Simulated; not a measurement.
A structure of Pb 3C slid on a slip plane off equilibrium:

```yaml
crystal:
  lattice:
    - [3.56355, 0.00000, 0.00000]
    - [-1.78178, 3.08613, 0.00000]
    - [0.00000, 3.60048, 26.18665]
  atoms:
    - { symbol: Pb, position: [0.00000, 0.00000, 0.00000] }
    - { symbol: Pb, position: [0.26852, 0.53704, 0.11111] }
    - { symbol: Pb, position: [0.53704, 0.07408, 0.22222] }
    - { symbol: Pb, position: [0.80556, 0.61111, 0.33333] }
    - { symbol: Pb, position: [0.07407, 0.14815, 0.44444] }
    - { symbol: Pb, position: [0.34259, 0.68519, 0.55556] }
    - { symbol: Pb, position: [0.61111, 0.22222, 0.66667] }
    - { symbol: Pb, position: [0.87963, 0.75926, 0.77778] }
    - { symbol: Pb, position: [0.14815, 0.29630, 0.88889] }
```

The numbers are results of PBE (plane waves to 420 eV, PAW), not measurements. Scalar-relativistic, without spin–orbit coupling. Its k-point mesh 27×27×5, Fermi–Dirac width 0.1 eV.

Question: What forces act on the atoms (eV/Å, in the order given)?

Answer: 
```tsv
atom	Fx	Fy	Fz
Pb1	0.000	-0.218	1.038
Pb2	0.000	-0.013	-0.028
Pb3	0.000	0.010	-0.017
Pb4	0.000	-0.002	0.009
Pb5	0.000	0.000	0.000
Pb6	0.000	0.002	-0.009
Pb7	0.000	-0.010	0.017
Pb8	0.000	0.013	0.028
Pb9	0.000	0.218	-1.038
```
